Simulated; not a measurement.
Input:

```
TeO2
1.0
    0.00000     2.55056     2.55056
    2.55056     0.00000     2.55056
    2.55056     2.55056     0.00000
Te O
1 2
Direct
  0.00000   0.00000   0.00000
  0.25000   0.25000   0.25000
  0.75000   0.75000   0.75000
```

A single point on hypothetical fluorite TeO2 with a change (pressure 30 GPa), its geometry relaxed with PBEsol.

The values are results of PBEsol, PAW, 420 eV (noncollinear with spin-orbit coupling), earlier PAW set, not measurements. Γ-centred 11×11×11 mesh, Fermi–Dirac width 0.05 eV.

Task: Predict the gap character and band gap.

Result: 
```json
{
  "gap_character": "indirect, L → Γ–X (50 % along)",
  "band_gap": "0.50 eV"
}
```

Single points use the geometry relaxed with PBEsol. Load acts through the strain it causes; cell and atoms are relaxed under it. Whether these cells are dynamically stable was not tested. Competing high-pressure phases were not computed. The cell was made from TeO2 in the fluorite structure (space group Fm-3m, No. 225; a hypothetical phase, not in the database extracts checked) by this change: pressure 30 GPa.
